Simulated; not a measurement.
A structure of (Au,Pt) alloy cell AuPt3 (face-centred cubic start) off equilibrium:

```yaml
crystal:
  lattice:
    - [-4.02346, 2.00986, -6.03196]
    - [4.02204, 6.03415, 2.01313]
    - [4.02120, 2.00905, -6.03072]
  atoms:
    - { symbol: Pt, position: [0.78906, 0.19264, 0.60906] }
    - { symbol: Pt, position: [0.75118, 0.50383, 0.75145] }
    - { symbol: Pt, position: [0.70131, 0.80182, 0.89981] }
    - { symbol: Pt, position: [0.49843, 0.99243, 0.50041] }
    - { symbol: Au, position: [0.45251, 0.30239, 0.64694] }
    - { symbol: Pt, position: [0.40829, 0.60825, 0.79512] }
    - { symbol: Pt, position: [0.34808, 0.89866, 0.94915] }
    - { symbol: Au, position: [0.15045, 0.09872, 0.54833] }
    - { symbol: Au, position: [0.09713, 0.40242, 0.70266] }
    - { symbol: Pt, position: [0.05067, 0.70306, 0.85264] }
    - { symbol: Au, position: [0.94854, 0.29716, 0.15316] }
    - { symbol: Pt, position: [0.90053, 0.60418, 0.30172] }
    - { symbol: Pt, position: [0.84803, 0.89559, 0.45258] }
    - { symbol: Pt, position: [0.64209, 0.09543, 0.05225] }
    - { symbol: Pt, position: [0.60816, 0.40502, 0.19035] }
    - { symbol: Pt, position: [0.55618, 0.70708, 0.34422] }
    - { symbol: Pt, position: [0.30410, 0.19663, 0.09558] }
    - { symbol: Au, position: [0.25112, 0.50070, 0.24864] }
    - { symbol: Pt, position: [0.19965, 0.80255, 0.39777] }
    - { symbol: Pt, position: [0.99449, 0.99142, 0.00816] }
```

Level of theory: PBE (plane waves to 420 eV, PAW). No spin–orbit coupling. Its k-point mesh 6×6×6, Fermi–Dirac width 0.05 eV.

Q: What forces act on the atoms (eV/Å, in the order given), and what is the pressure?

A: 
| atom | Fx | Fy | Fz |
|---|---|---|---|
| Pt1 | -0.088 | 0.088 | -0.036 |
| Pt2 | -0.066 | -0.128 | 0.025 |
| Pt3 | -0.006 | 0.028 | -0.060 |
| Pt4 | 0.032 | 0.063 | 0.097 |
| Au5 | 0.042 | -0.008 | 0.213 |
| Pt6 | 0.031 | -0.146 | 0.090 |
| Pt7 | 0.030 | -0.031 | 0.129 |
| Au8 | 0.049 | 0.219 | -0.014 |
| Au9 | -0.091 | -0.051 | -0.051 |
| Pt10 | -0.105 | -0.013 | -0.125 |
| Au11 | -0.039 | -0.005 | -0.125 |
| Pt12 | -0.007 | -0.162 | -0.114 |
| Pt13 | -0.004 | 0.207 | -0.143 |
| Pt14 | -0.055 | 0.151 | -0.104 |
| Pt15 | 0.068 | -0.064 | -0.019 |
| Pt16 | 0.073 | -0.236 | 0.171 |
| Pt17 | 0.074 | 0.131 | 0.091 |
| Au18 | 0.044 | -0.164 | -0.047 |
| Pt19 | 0.026 | -0.123 | -0.074 |
| Pt20 | -0.008 | 0.243 | 0.095 |

Pressure: -1.09 GPa.
